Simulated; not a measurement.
Base system: PbTiO3 (space group P4mm, No. 99; a = 3.860 Å, c = 4.260 Å). Axes: x, y, z lie along a, b, c of the conventional cell.

Modification: strain tensor (xx, yy, zz, yz, xz, xy) = (+0.55, −0.29, +0.36, −1.69, −0.80, −0.05) %; the atoms relax in the strained cell.

Levels (PAW): PBEsol (420 eV, no spin-orbit coupling); r2SCAN (500 eV, no spin-orbit coupling); HSE06 (420 eV, no spin-orbit coupling).

One geometry, relaxed with PBEsol, under each level:

```csv
level,band gap,lowest conduction level above the VBM at special points,pressure
PBEsol,1.73 eV,Γ 1.73 eV; Z 1.74 eV; Y 2.86 eV; X 2.94 eV,-0.33 GPa
r2SCAN,2.08 eV,Γ 2.08 eV; Z 2.09 eV; Y 3.40 eV; X 3.45 eV,1.55 GPa
HSE06,2.96 eV,Γ 2.96 eV; Z 2.97 eV; Y 3.95 eV,–
```

Single points use the geometry relaxed with PBEsol. Their cutoffs differ, which shifts pressures a little. The hybrid gap comes from the SCF mesh plus the semilocal run's edge points and a few special points and is an upper bound. With Pb present, leaving out spin-orbit coupling can change the band edges. Whether these cells are dynamically stable was not tested. All final runs are without spin polarisation. Labels are those of the standard path for the cell's own space group.
